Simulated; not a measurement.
```xyz
192
Lattice="17.497 0.000 0.000 8.384 12.372 -0.631 0.000 0.000 5.051" Properties=species:S:1:pos:R:3 pbc="T T T"
C      2.151     0.163     1.243
C      2.163     1.683     1.273
C      3.617     2.182     1.242
C      3.628     3.708     1.262
C     -0.015     0.180     0.102
C     17.472     1.689     0.092
C      1.434     2.188     0.038
C     18.936     3.706     0.052
C      2.900     4.209     0.015
C     20.397     5.729     0.017
C     18.204     4.206     1.337
C     18.209     5.724     1.352
C      2.151     0.163     3.769
C      2.163     1.683     3.798
C      3.617     2.182     3.768
C      3.628     3.708     3.788
C     -0.015     0.180     2.627
C     17.472     1.689     2.617
C      1.434     2.188     2.563
C     18.936     3.706     2.578
C      2.900     4.209     2.541
C     20.397     5.729     2.543
C     18.204     4.206     3.862
C     18.209     5.724     3.877
C      6.475     0.112     1.151
C      6.512     1.655     1.207
C      7.979     2.158     1.239
C      7.996     3.713     1.263
C      4.304     0.128    -0.089
C      4.335     1.665    -0.042
C      5.795     2.175    -0.045
C      5.810     3.718    -0.023
C      7.271     4.236    -0.008
C      7.274     5.792    -0.014
C      5.084     4.229     1.243
C      5.082     5.767     1.236
C      6.475     0.112     3.677
C      6.512     1.655     3.733
C      7.979     2.158     3.764
C      7.996     3.713     3.789
C      4.304     0.128     2.437
C      4.335     1.665     2.484
C      5.795     2.175     2.480
C      5.810     3.718     2.503
C      7.271     4.236     2.517
C      7.274     5.792     2.512
C      5.084     4.229     3.769
C      5.082     5.767     3.761
C      6.535     6.300     1.230
C      6.506     7.847     1.181
C      7.960     8.397     1.186
C      7.821     9.934     0.973
C      4.345     6.267    -0.029
C     21.812     7.805    -0.074
C      5.748     8.348    -0.115
C     23.134     9.891    -0.244
C      7.041    10.436    -0.322
C     24.456    11.981    -0.426
C     22.389    10.393     1.002
C     22.279    11.936     0.873
C      6.535     6.300     3.755
C      6.506     7.847     3.706
C      7.960     8.397     3.711
C      7.821     9.934     3.498
C      4.345     6.267     2.497
C     21.812     7.805     2.452
C      5.748     8.348     2.410
C     23.134     9.891     2.282
C      7.041    10.436     2.203
C     24.456    11.981     2.099
C     22.389    10.393     3.527
C     22.279    11.936     3.399
C     10.903     0.021     1.378
C     10.904     1.593     1.363
C     12.368     2.120     1.403
C     12.371     3.676     1.398
C      8.672     0.079    -0.082
C      8.701     1.630    -0.021
C     10.172     2.124     0.068
C     10.185     3.691     0.073
C     11.646     4.199     0.126
C     11.663     5.754     0.150
C      9.458     4.221     1.316
C      9.470     5.788     1.322
C     10.903     0.021     3.904
C     10.904     1.593     3.888
C     12.368     2.120     3.928
C     12.371     3.676     3.923
C      8.672     0.079     2.443
C      8.701     1.630     2.504
C     10.172     2.124     2.593
C     10.185     3.691     2.599
C     11.646     4.199     2.651
C     11.663     5.754     2.676
C      9.458     4.221     3.841
C      9.470     5.788     3.847
C     10.941     6.283     1.410
C     10.970     7.833     1.471
C     12.459     8.330     1.520
C     12.572     9.892     1.653
C      8.739     6.319     0.026
C      8.740     7.891     0.011
C     10.248     8.374     0.212
C     10.393     9.924     0.431
C     11.170    10.436    -0.799
C     11.236    11.997    -0.696
C      9.107    10.580     0.704
C      9.104    12.046     0.706
C     10.941     6.283     3.936
C     10.970     7.833     3.997
C     12.459     8.330     4.045
C     12.572     9.892     4.179
C      8.739     6.319     2.552
C      8.740     7.891     2.536
C     10.248     8.374     2.738
C     10.393     9.924     2.956
C     11.170    10.436     1.726
C     11.236    11.997     1.829
C      9.107    10.580     3.229
C      9.104    12.046     3.231
C     15.327     0.108     1.463
C     15.298     1.645     1.418
C     16.743     2.184     1.372
C     16.743     3.703     1.374
C     13.136     0.065     0.209
C     13.107     1.612     0.160
C     14.561     2.145     0.153
C     14.559     3.683     0.146
C     16.014     4.204     0.127
C     16.025     5.730     0.147
C     13.832     4.194     1.412
C     13.848     5.737     1.434
C     15.327     0.108     3.988
C     15.298     1.645     3.944
C     16.743     2.184     3.897
C     16.743     3.703     3.900
C     13.136     0.065     2.734
C     13.107     1.612     2.685
C     14.561     2.145     2.679
C     14.559     3.683     2.671
C     16.014     4.204     2.653
C     16.025     5.730     2.673
C     13.832     4.194     3.937
C     13.848     5.737     3.960
C     15.308     6.247     1.431
C     15.338     7.784     1.478
C     16.790     8.287     1.454
C     16.856     9.848     1.557
C     13.130     6.257     0.182
C     13.167     7.800     0.238
C     14.633     8.310     0.245
C     14.718     9.874     0.351
C     15.454    10.392    -0.896
C     15.567    11.954    -0.762
C     13.308    10.410     0.407
C     13.393    11.974     0.513
C     15.308     6.247     3.956
C     15.338     7.784     4.003
C     16.790     8.287     3.980
C     16.856     9.848     4.083
C     13.130     6.257     2.707
C     13.167     7.800     2.764
C     14.633     8.310     2.770
C     14.718     9.874     2.876
C     15.454    10.392     1.630
C     15.567    11.954     1.764
C     13.308    10.410     2.932
C     13.393    11.974     3.038
C     19.668     6.223     1.298
C     19.657     7.732     1.287
C     21.067     8.303     1.184
C     20.985     9.848     1.080
C     17.480     6.230     0.116
C     17.491     7.749     0.146
C     18.923     8.239     0.052
C     18.919     9.705     0.054
C     20.205    10.351    -0.215
C     20.066    11.887    -0.428
C     17.633    10.360     0.327
C     17.778    11.911     0.546
C     19.668     6.223     3.823
C     19.657     7.732     3.813
C     21.067     8.303     3.709
C     20.985     9.848     3.605
C     17.480     6.230     2.642
C     17.491     7.749     2.671
C     18.923     8.239     2.578
C     18.919     9.705     2.580
C     20.205    10.351     2.311
C     20.066    11.887     2.097
C     17.633    10.360     2.852
C     17.778    11.911     3.071
```

Relaxed with PBE.

Q: Which line defects does this cell hold, and where do they run?

A: C (diamond structure), 30 degree partial dipole on the glide set: two lines along the third cell vector, Burgers vector (0.73, 0.00, 1.26) Å and its opposite, glide plane {111}, near (x, y) = (19, 11) Å and (9, 9) Å.
